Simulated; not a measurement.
System: MgIn₂O₄ (model structure, started from the defect chalcopyrite type, I-4, No. 82, 7 atoms in the cell). Method: dielectric-dependent PBEsol hybrid (PAW).

Numerical settings: plane-wave cutoff 460 eV, 6×6×6 k mesh, Fermi–Dirac smearing 0.01 eV, exact-exchange fraction 0.259 as found, scalar-relativistic PAW data made under PBE.

Cell (relaxed with PBEsol):

```cif
data_In2MgO4
_chemical_formula_sum 'In2 Mg1 O4'
_space_group_name_H-M_alt 'P 1'
_space_group_IT_number 1
_cell_length_a 5.98787
_cell_length_b 5.98787
_cell_length_c 5.98787
_cell_angle_alpha 133.043
_cell_angle_beta 133.043
_cell_angle_gamma 68.587
loop_
_space_group_symop_operation_xyz
  'x, y, z'
loop_
_atom_site_label
_atom_site_type_symbol
_atom_site_fract_x
_atom_site_fract_y
_atom_site_fract_z
_atom_site_occupancy
In1 In 0.50000 0.50000 0.00000 1
In2 In 0.25000 0.75000 0.50000 1
Mg1 Mg 0.00000 0.00000 0.00000 1
O1 O 0.32908 0.84539 0.95276 1
O2 O 0.89263 0.37632 0.04724 1
O3 O 0.15461 0.10737 0.48369 1
O4 O 0.62368 0.67092 0.51631 1
```

Question: What does this level give for the band gap?

Answer: 
- band gap = 3.72 eV (on the SCF k mesh)

Note: the relaxation could raise the start's symmetry but not lower it, so the cell can be a saddle point; cell and atoms aren't relaxed at this level (pressure -3.5 GPa).

Spin–orbit coupling is not included.

Cost on a shared machine: about 10 core-minutes (a rough figure).

A model structure was made by putting elements into a prototype or built by hand; it is no filed structure, need not be a known phase, and can be a saddle point held by its symmetry.

The program is an electronic-structure code.
